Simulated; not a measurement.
Start from SrTiO$_{3}$ in the cubic perovskite structure (space group Pm-3m, No. 221; a = 3.936 Å). Axes: x, y, z lie along the cube axes.

Calculations: PBE (plane waves to 420 eV, PAW, no spin-orbit coupling).

Base values:

- Smallest direct gap = 2.20 eV

Perturbation: uniaxial strain ε_zz = +1.20 %, all other strain components held at zero; the atoms relax in the strained cell.

Q: What happens to the stress and smallest direct gap?

A: The stress (xx, yy, zz, yz, xz, xy; compression positive) comes out as (-1.14, -1.14, -3.52, 0.00, 0.00, 0.00) GPa; the smallest direct gap drops by 0.03 eV (2.20 eV → 2.17 eV).

Stability against distortions was not tested. All final runs are without spin polarisation. Many cubic perovskites are stable only at high temperature; tilts and polar distortions were not tested.

The program is a code for electronic structure.
